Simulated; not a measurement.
A set of related cells and their work function (top / bottom face where they differ).

Cell A: a slab of Be (hcp, P6₃/mmc) cut along (1 0 -1 0), 16 atoms, rectangular cell of 2.26 × 3.56 Å (8.1 Å²), symmetry Pmma, 14.1 Å thick under 16 Å of vacuum, in-plane vectors held at the crystal's; planes from bottom to top: Be × 16; all atoms within 0.5 Å of the crystal's sites, so no reconstruction; spin state with PBE: run without spin, k-point mesh 20×13×1.
```
CELL_PARAMETERS angstrom
      2.26391     0.00000     0.00000
      0.00000     3.56255     0.00000
      0.00000     0.00000    30.42506
ATOMIC_POSITIONS crystal
  Be 0.75000 0.75000 0.26860
  Be 0.25000 0.25000 0.28497
  Be 0.25000 0.75000 0.33064
  Be 0.75000 0.25000 0.34907
  Be 0.75000 0.75000 0.39384
  Be 0.25000 0.25000 0.41367
  Be 0.25000 0.75000 0.45725
  Be 0.75000 0.25000 0.47845
  Be 0.75000 0.75000 0.52155
  Be 0.25000 0.25000 0.54275
  Be 0.25000 0.75000 0.58633
  Be 0.75000 0.25000 0.60616
  Be 0.75000 0.75000 0.65093
  Be 0.25000 0.25000 0.66936
  Be 0.25000 0.75000 0.71503
  Be 0.75000 0.25000 0.73140
```

Cell B: a slab of Be (hcp, P6₃/mmc) cut along (1 0 -1 1), 18 atoms, oblique cell of 2.26 × 4.22 Å (9.2 Å²), symmetry C2/m, 14.0 Å thick under 16 Å of vacuum, in-plane vectors held at the crystal's; planes from bottom to top: Be2 × 9; all atoms within 0.5 Å of the crystal's sites, so no reconstruction; spin state with PBE: run without spin, k-point mesh 21×11×1.
```
CELL_PARAMETERS angstrom
      2.26391     0.00000     0.00000
      1.13195     4.06641     0.00000
      0.00000     0.00000    30.03901
ATOMIC_POSITIONS crystal
  Be 0.11791 0.76313 0.27494
  Be 0.84079 0.31728 0.26758
  Be 0.72951 0.54028 0.33411
  Be 0.45876 0.08151 0.32156
  Be 0.34219 0.31504 0.39061
  Be 0.07229 0.85466 0.37974
  Be 0.95770 0.08436 0.44728
  Be 0.68835 0.62271 0.43785
  Be 0.57448 0.85125 0.50462
  Be 0.30468 0.39041 0.49538
  Be 0.19081 0.61895 0.56215
  Be 0.92147 0.15731 0.55272
  Be 0.80688 0.38701 0.62026
  Be 0.53698 0.92663 0.60939
  Be 0.42041 0.16015 0.67844
  Be 0.14966 0.70138 0.66589
  Be 0.03838 0.92438 0.73242
  Be 0.76126 0.47854 0.72506
```

All numbers come from an electronic-structure code, plane waves with PAW, its PAW set soft_1, cutoff 420 eV, 500 eV for r2SCAN. The structures are at rest with PBE, within the held lattices; other levels are single points on them. Neutral cells; Fermi-Dirac smearing of at most 0.10 eV in the solids, energies taken to zero width. The lattices are those relaxed with PBE, so at other levels the solids can be strained, which adds to the spread. The structures are the rest points that the relaxations reached, not proven lowest. No correction for cell size. A dispersion term ran beside these levels; it doesn't touch the electrons. Vacuum level less Fermi level; the slabs are metallic.

Question: Predict the work function (top / bottom face where they differ) (eV) of each cell with PBE.

Answer: 
| cell | PBE |
|---|---|
| A | 4.51 |
| B | 5.04 |

With PBE the top face's value of B exceeds that of A by 0.53 eV.

Question: Does the picture change with the functional?

Answer: 
```tsv
cell	r2SCAN
A	4.51
B	5.08
```

With r2SCAN the top face's value of B exceeds that of A by 0.57 eV.
